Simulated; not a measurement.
# rock-salt YP (0 0 1) on zinc-blende InAs (0 0 1) (film strained to the substrate, started from cuts of the bulks and a machine-learned relaxation; slabs As24In20 and P20Y20, which can lie off the formulas)

A periodic stack without vacuum, rock-salt YP (0 0 1) on zinc-blende InAs (0 0 1) (film strained to the substrate, started from cuts of the bulks and a machine-learned relaxation; slabs As24In20 and P20Y20, which can lie off the formulas): substrate slab As24In20, film P20Y20, surface cells [[2, 0], [2, 2]] and [[-3, -1], [-1, -2]], film strained by -2.4 and -2.4 %, outermost planes As/As and PY/PY as cut, which need not be the usual terminations and can put a slab off its formula.

The start was prepared with a machine-learned potential, and the result is one local minimum, with the in-plane cell held and forces under 0.04 eV/Å; the film can end far from its bulk form.

These are PBE (plane waves to 420 eV, PAW) values and carry that method's errors. No spin–orbit coupling; the runs are not spin-polarised; PBE gaps are too small against experiment. Its k-point mesh 3×3×1, Fermi–Dirac width 0.05 eV.

| Property | Result |
|---|---|
| interface area | 76.5 Å² |
| period | 28.17 Å |
| heights between the nearest atoms of the two slabs at the two interfaces | 2.03 and 2.02 Å |
| As–Y contacts across the interfaces within 1.22 times the sum of covalent radii | 18, mean 3.23 Å |
| As–P contacts across the interfaces within 1.22 times the sum of covalent radii | 8, mean 2.39 Å |
| In–Y contacts across the interfaces within 1.22 times the sum of covalent radii | 4, mean 3.66 Å |

```
In5Y5As6P5
1.0
    8.74758     0.00047    -0.07249
    0.00035     8.74732     0.10134
    0.49177     2.51998    28.19652
As In P Y
24 20 20 20
Direct
  0.98325   0.24493   0.14651
  0.49060   0.23816   0.14562
  0.98833   0.74113   0.14397
  0.49677   0.73617   0.13935
  0.24202   0.00995   0.03732
  0.65784   0.06143   0.03537
  0.37094   0.48901   0.03853
  0.89911   0.53692   0.04104
  0.99284   0.16975   0.36340
  0.48770   0.16294   0.36468
  0.98851   0.67376   0.36362
  0.48306   0.66643   0.36500
  0.24791   0.95636   0.25308
  0.74383   0.95095   0.25420
  0.23966   0.45906   0.25372
  0.73602   0.45380   0.25606
  0.94726   0.97520   0.57985
  0.46796   0.10717   0.58105
  0.99085   0.44729   0.57763
  0.51560   0.69058   0.58259
  0.22858   0.87888   0.47952
  0.73242   0.88830   0.47237
  0.23599   0.38707   0.47459
  0.74152   0.39403   0.47176
  0.99707   0.97135   0.19977
  0.49938   0.96607   0.19761
  0.98643   0.47727   0.20113
  0.49210   0.47328   0.19914
  0.73995   0.28180   0.08828
  0.23380   0.25482   0.09262
  0.74860   0.77129   0.08236
  0.23658   0.73073   0.08763
  0.98779   0.90340   0.41940
  0.47769   0.89578   0.42078
  0.99329   0.40516   0.41711
  0.48620   0.39614   0.41884
  0.74017   0.18273   0.30972
  0.24319   0.18942   0.30793
  0.73641   0.68686   0.31061
  0.23884   0.68991   0.30863
  0.73217   0.12804   0.52576
  0.20618   0.12336   0.53109
  0.75408   0.62162   0.52977
  0.24241   0.60828   0.53626
  0.73074   0.26821   0.75711
  0.32983   0.46720   0.75920
  0.53155   0.86812   0.75926
  0.13072   0.07002   0.75855
  0.92894   0.66858   0.75727
  0.63639   0.59835   0.65697
  0.23076   0.80129   0.65877
  0.43588   0.21158   0.65481
  0.03573   0.40089   0.66025
  0.83299   0.00515   0.65575
  0.72812   0.20618   0.96088
  0.32172   0.40161   0.96231
  0.52418   0.80071   0.95992
  0.11560   0.00415   0.96357
  0.92464   0.60517   0.95827
  0.62710   0.53327   0.86086
  0.22553   0.73586   0.86035
  0.42728   0.13722   0.85846
  0.02738   0.33510   0.86150
  0.82879   0.93584   0.85942
  0.62812   0.56842   0.76019
  0.22986   0.76819   0.75943
  0.43147   0.16560   0.75899
  0.02866   0.36922   0.76069
  0.83276   0.96691   0.75913
  0.73564   0.30227   0.65869
  0.33009   0.50745   0.66129
  0.52782   0.89441   0.66046
  0.13900   0.09737   0.65972
  0.93769   0.70327   0.65628
  0.62250   0.50692   0.96178
  0.22779   0.70902   0.95863
  0.43085   0.09856   0.95765
  0.02392   0.30546   0.96006
  0.81738   0.89989   0.95752
  0.72639   0.23382   0.85871
  0.32848   0.43802   0.85934
  0.52724   0.83514   0.85906
  0.12997   0.03709   0.85924
  0.92521   0.63528   0.85728
```
